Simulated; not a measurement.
## ZnNi3C: ↑↓↑↓↑↓ start, q = (0, 0, 1/2), 10 atoms

Consider ZnNi$_{3}$C in the anti-perovskite structure (space group Pm-3m, No. 221; a = 3.720 Å; non-magnetic; a cell from a computed database, its experimental status unchecked).

Now apply this change: the moments start antiparallel in the pattern ↑↓↑↓↑↓ in a 10-atom cell (cell doubled with q = (0, 0, 1/2) in the reciprocal basis of the base), and the cell is relaxed again.

Computed with Kohn–Sham DFT with the PBEsol functional, run with PAW and 420 eV plane waves, scalar-relativistic without spin-orbit coupling. k-mesh 13×13×13 (Γ-centred); smearing 0.05 eV (Fermi–Dirac).

The volume per atom is still 10.30 Å³ and the lattice parameter a remains 3.720 Å. The space group (of the atoms, moments ignored) stays Pm-3m (No. 221) and the shortest interatomic distance remains 1.860 Å. The energy hardly moves (to 0.01 eV only: unlike meshes or grids) and the band gap is still zero.

Final structure:

```yaml
crystal:
  lattice:
    - [3.72006, 0.00000, 0.00000]
    - [0.00000, 3.72006, 0.00000]
    - [0.00000, 0.00000, 3.72006]
  atoms:
    - { symbol: Zn, position: [0.00000, 0.00000, 0.00000] }
    - { symbol: Ni, position: [0.00000, 0.50000, 0.50000] }
    - { symbol: Ni, position: [0.50000, 0.00000, 0.50000] }
    - { symbol: Ni, position: [0.50000, 0.50000, 0.00000] }
    - { symbol: C, position: [0.50000, 0.50000, 0.50000] }
```

Cost of the whole job for the changed cell (relaxation, final SCF and bands): roughly 11 core-minutes.

No phonon test of stability was made. Starting moments died away, wholly or in part, for ↑↓↑↓↑↓ start, q = (0, 0, 1/2), 10 atoms and the base; another magnetic solution may exist. All final runs are without spin polarisation.
